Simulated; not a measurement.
PBE against r2SCAN: NbN, uniaxial strain ε_xx = −0.49 %

The parent structure is NbN in the rock salt structure (space group Fm-3m, No. 225; a = 4.4220 Å; relaxed with 0.1 eV smearing). Axes: x, y, z lie along the cube axes.

(Cell as relaxed with PBE.)

Levels (PAW, earlier PAW set): PBE (420 eV, no spin-orbit coupling); r2SCAN (500 eV, spin-orbit coupling left out).

Each level relaxes its own structure.

```tsv
base	PBE	r2SCAN
volume per atom	10.81 Å³	10.74 Å³
lattice parameter a	8.356 bohr	8.338 bohr
band gap	zero	zero
```

Now apply this change: uniaxial strain ε_xx = −0.49 %, all other strain components held at zero; the atoms relax in the strained cell.

```tsv
quantity	PBE	r2SCAN
shortest interatomic distance	4.158 bohr	___
stress (xx, yy, zz, yz, xz, xy; compression positive)	(3.2, 0.7, 0.7, 0.0, 0.0, 0.0) GPa	___
energy relative to the base (free energy F)	+0.5 meV/atom	___
band gap	zero	___
```

Task: What does r2SCAN give?

Result: 
- shortest interatomic distance, r2SCAN: 4.148 bohr
- stress (xx, yy, zz, yz, xz, xy; compression positive), r2SCAN: (3.5, 0.7, 0.7, 0.0, 0.0, 0.0) GPa
- energy relative to the base (free energy F), r2SCAN: +0.6 meV/atom
- band gap, r2SCAN: zero

PBE's shortest interatomic distance lies 0.0092 bohr above r2SCAN's (0.2 %); the two agree on the band gap. Neither level is exact; r2SCAN is the comparison here, not a measurement.

Stability against distortions was not tested. The final runs are not spin-polarised.
